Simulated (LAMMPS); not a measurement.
Segregation of V to boundaries in Fe (bcc) at 0 K.

Level of theory: classical force field (static), pair style eam/fs, file VFe_mm.eam.fs; code LAMMPS.

Task: Order these cases (boundary: Σ3 symmetric tilt [1-10] (112); Σ11 symmetric tilt [1-10] (332); Σ5 symmetric tilt [11-2] (5-12); Σ17 symmetric tilt [1-10] (223); Σ89 symmetric tilt [001] (850)) by strongest binding, lowest first.

Result: Σ89 symmetric tilt [001] (850) (-0.29 eV), Σ5 symmetric tilt [11-2] (5-12) (-0.28 eV), Σ11 symmetric tilt [1-10] (332) (-0.22 eV), Σ17 symmetric tilt [1-10] (223) (-0.14 eV), Σ3 symmetric tilt [1-10] (112) (-0.03 eV)
